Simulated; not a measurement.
# BaBrF: response to strain

Take BaBrF in the PbFCl type structure (space group P4/nmm, No. 129; a model cell) as the base.

```yaml
crystal:
  lattice:
    - [4.49288, 0.00000, 0.00000]
    - [0.00000, 4.49288, 0.00000]
    - [0.00000, 0.00000, 7.49507]
  atoms:
    - { symbol: Ba, position: [0.50000, 0.00000, 0.19289] }
    - { symbol: Ba, position: [0.00000, 0.50000, 0.80711] }
    - { symbol: Br, position: [0.50000, 0.00000, 0.64638] }
    - { symbol: Br, position: [0.00000, 0.50000, 0.35362] }
    - { symbol: F, position: [0.00000, 0.00000, 0.00000] }
    - { symbol: F, position: [0.50000, 0.50000, 0.00000] }
```

Cartesian axes are those of the cell as printed.

Strains are applied to the cell and any free atomic positions relax; under biaxial strain the out-of-plane vector relaxes too; under stress the whole cell relaxes.

Levels (PAW): PBE-D3(BJ) (420 eV, no spin-orbit coupling); PBEsol-D3(BJ) (420 eV, spin-orbit coupling left out).

The base cell above is that of PBE-D3(BJ); each level relaxes its own structures.

| case | band gap, PBE-D3(BJ) | band gap, PBEsol-D3(BJ) |
|---|---|---|
| biaxial strain −0.27 %, plane normal [001], relaxed out of plane | 4.80 eV | ___ |
| isotropic strain −2.11 % | 4.69 eV | ___ |
| uniaxial strain ε_xx = +2.74 % | 4.84 eV | 4.65 eV |
| uniaxial strain ε_xx = +3.67 % | 4.85 eV | 4.66 eV |
| strain tensor (xx, yy, zz, yz, xz, xy) = (−2.06, +0.17, −0.10, +0.20, +0.47, −2.35) % | 4.71 eV | 4.46 eV |
| tensor shear ε_xz = +2.84 % | 4.72 eV | 4.48 eV |
| strain tensor (xx, yy, zz, yz, xz, xy) = (+0.68, −2.15, −1.18, +0.69, +0.12, +0.49) % | 4.72 eV | ___ |
| uniaxial stress, 5 GPa compression along x | 4.33 eV | ___ |

Problem. What belongs in the blanks?

Solution. 
- biaxial strain −0.27 %, plane normal [001], relaxed out of plane, band gap, PBEsol-D3(BJ): 4.57 eV
- isotropic strain −2.11 %, band gap, PBEsol-D3(BJ): 4.43 eV
- strain tensor (xx, yy, zz, yz, xz, xy) = (+0.68, −2.15, −1.18, +0.69, +0.12, +0.49) %, band gap, PBEsol-D3(BJ): 4.48 eV
- uniaxial stress, 5 GPa compression along x, band gap, PBEsol-D3(BJ): 4.10 eV

PBE-D3(BJ) lies above PBEsol-D3(BJ) in every row, by 0.19 eV to 0.26 eV. They put the cases in the same order.

Beyond what the load breaks, stability against distortions was not tested.
